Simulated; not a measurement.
The slab is C(100) 2x1 dimer surface, 2 rows of 3 dimers, 6 layers, bottom layer H-capped and fixed, every top atom capped by H; cell 10.1 x 7.5 Å; about 4 Å thick over the host's atoms, 24 atoms held. All values below come from PBE-D3(BJ) (plane waves to 420 eV, PAW). Sampling: 1x2x1 k points. The slab states were run without spin polarisation. A thicker slab, a larger cell or a denser mesh can move such energies by a tenth of an eV or more. All energies are electronic energies at 0 K, without vibrations. Each state was relaxed from one prepared geometry.

One BF3 a cell is brought to C(100)-2x1:H. Relaxed result near the molecule:

```csv
atom,x (Å),y (Å),z (Å)
H(30),3.132,3.143,7.373
H(62),8.163,0.628,7.372
H(63),5.666,0.625,7.370
H(78),8.168,3.145,7.369
H(79),5.648,3.150,7.356
H(95),5.669,5.659,7.371
B(a0),6.079,2.762,9.802
F(a1),7.147,1.982,9.761
F(a2),4.867,2.226,9.773
F(a3),6.219,4.074,9.914
```

Problem. What is the adsorption energy against the free BF3 and the slab before, and how much of it is dispersion?

Solution. -0.17 eV (negative: bound); the D3 term gives -0.16 eV of it. Its closest contacts to the rest of the cell: B(a0)...H(79) 2.51 Å, F(a2)...H(79) 2.70 Å, F(a3)...H(79) 2.78 Å.
